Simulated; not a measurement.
## Cr2FeS4, response to strain

The parent structure is Cr$_{2}$FeS$_{4}$ (space group C2/m, No. 12; in a low-moment state, with about 0.8 μB on each Fe, all parallel, and almost none on Cr; a cell from a computed database, its experimental status unchecked).

```yaml
crystal:
  lattice:
    - [5.80892, -1.52587, 0.00000]
    - [5.80892, 1.52587, 0.00000]
    - [-2.36302, 0.00000, 5.12294]
  atoms:
    - { symbol: Cr, position: [0.73841, 0.73841, 0.68353] }
    - { symbol: Cr, position: [0.26159, 0.26159, 0.31647] }
    - { symbol: Fe, position: [0.00000, 0.00000, 0.00000] }
    - { symbol: S, position: [0.63965, 0.63965, 0.97822] }
    - { symbol: S, position: [0.36035, 0.36035, 0.02178] }
    - { symbol: S, position: [0.89855, 0.89855, 0.56502] }
    - { symbol: S, position: [0.10145, 0.10145, 0.43498] }
```

Cartesian axes are those of the cell as printed.

Strains are applied to the cell and any free atomic positions relax; under stress the whole cell relaxes.

Computed with plane-wave PAW DFT at the PBEsol level (unnamed code 420 eV), no spin-orbit coupling.

Candidates:
(a) uniaxial strain ε_zz = +0.31 %
(b) strain tensor (xx, yy, zz, yz, xz, xy) = (−2.68, −3.02, +1.06, −1.60, −1.88, −0.06) %
(c) uniaxial stress, 8 GPa compression along z

Notes on the quantities. energy relative to the base: free energy F.

Task: Order them by energy relative to the base, highest first.

Result: (b) strain tensor (xx, yy, zz, yz, xz, xy) = (−2.68, −3.02, +1.06, −1.60, −1.88, −0.06) % (+32 meV/atom), (c) uniaxial stress, 8 GPa compression along z (+9.1 meV/atom), (a) uniaxial strain ε_zz = +0.31 % (+0.1 meV/atom)

Other magnetic orders, which the real material may have, were not ruled out. Without a gap, meshes like the base's 12×12×7 leave anisotropic stresses uncertain by several tenths of a GPa, and small strain energies with them. Stability under load was not tested beyond the relaxation. The base was seeded with 4 μB on Cr and Fe but relaxed to the low-moment state, to which all the energies refer. Under 8 GPa compression along z the moments vanish altogether.
